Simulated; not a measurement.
**(Hf,Y,Nb)OO: Hf6NbYO16**

A 24-atom cell of (Hf,Y,Nb)OO started in the polar orthorhombic (Pca2_1) structure, site fractions Hf 0.750, Y 0.125, Nb 0.125, short-range order -0.15 in the first shell of the mixed sites (0 is random, a negative value favours unlike neighbours), space group P1 at the end.

Levels used, each named beside its values: PBE (plane waves to 420 eV, PAW); PBE with spin-orbit coupling (plane waves to 420 eV, PAW). Geometries and values that name no level are of the first. Values not marked SOC have no spin–orbit coupling; the runs are not spin-polarised; PBE gaps are too small against experiment. Its k-point mesh 4×4×4, Fermi–Dirac width 0.01 eV.

```
Property                                                                                  Result
--------------------------------------------------  --------------------------------------------
volume per atom                                                                         11.57 Å³
Hf–O bonds                                          2.172 Å on average, from 2.001 to 2.400 (42)
O–Y bonds                                            2.398 Å on average, from 2.179 to 3.011 (8)
Nb–O bonds                                           2.093 Å on average, from 1.866 to 2.340 (7)
PBE gap over the mesh and listed points off it                                           3.20 eV
PBE+SOC gap over the mesh and listed points off it                                       3.20 eV
```

```
CELL_PARAMETERS angstrom
     -0.01909     5.05527     5.09167
      0.00682    -5.12584     5.16185
      5.33286    -5.10409     0.02870
ATOMIC_POSITIONS crystal
  Y  0.25346 0.97653 0.01940
  Hf 0.76538 0.47185 0.02945
  Hf 0.22400 0.51933 0.96947
  Hf 0.71581 0.01263 0.96747
  Hf 0.74843 0.00156 0.47360
  Hf 0.23035 0.50249 0.46311
  Hf 0.75165 0.48983 0.53449
  Nb 0.25426 0.98565 0.52977
  O  0.40331 0.99093 0.37983
  O  0.90257 0.46954 0.36448
  O  0.24480 0.67051 0.63027
  O  0.74952 0.15047 0.65037
  O  0.54442 0.33285 0.13854
  O  0.02974 0.82414 0.14351
  O  0.09208 0.32571 0.84500
  O  0.57871 0.79023 0.87003
  O  0.82374 0.65662 0.72823
  O  0.33739 0.14581 0.70196
  O  0.91539 0.08998 0.27985
  O  0.40084 0.58031 0.28082
  O  0.10935 0.86960 0.75804
  O  0.61487 0.36553 0.78071
  O  0.64073 0.86204 0.24214
  O  0.12121 0.36786 0.21945
```
